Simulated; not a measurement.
What Ta vacancy, symmetric start does to Ta

Base system: an 8-atom supercell of Ta in the bcc (W type) structure (space group Im-3m, No. 229; a = 3.320 Å) at its relaxed geometry.

Now apply this change: a neutral Ta vacancy, symmetric start, atoms relaxed at fixed cell.

Level of theory: PBE (PAW; 420 eV plane waves; no SOC), earlier PAW set. k-mesh 7×7×7 (Γ-centred); smearing 0.05 eV (Fermi–Dirac).

```csv
quantity,base,changed,shift
pressure,-0.1 GPa,-7.5 GPa,-7.35 GPa
energy gained by relaxation,–,0.00 eV,–
largest displacement of a host atom from its site in the perfect cell,–,0.00 Å,–
mean distance from the defect site to its nearest host atoms,2.87 Å,2.87 Å,0.00 Å
```

Final structure:

```xyz
7
Lattice="-3.3197 3.3197 3.3197 3.3197 -3.3197 3.3197 3.3197 3.3197 -3.3197" Properties=species:S:1:pos:R:3 pbc="T T T"
Ta     1.6599     1.6599    -1.6599
Ta     1.6599    -1.6599     1.6599
Ta     3.3197     0.0000     0.0000
Ta    -1.6599     1.6599     1.6599
Ta     0.0000     3.3197     0.0000
Ta     0.0000     0.0000     3.3197
Ta     1.6599     1.6599     1.6599
```

Cost of the whole job for the changed cell (relaxation, final SCF and bands): very roughly 21 core-seconds.

In so small a cell the defect repeats every few ångströms: this is an ordered array of vacancies, not a dilute defect. Symmetry fixes every remaining atom in this cell, so the forces vanish and nothing can move: the zero relaxation comes from the small symmetric cell and doesn't show that the neighbours of an isolated vacancy stay put. The structure may also sit on a saddle. All final runs are without spin polarisation. The defect cell is not spin-polarised.
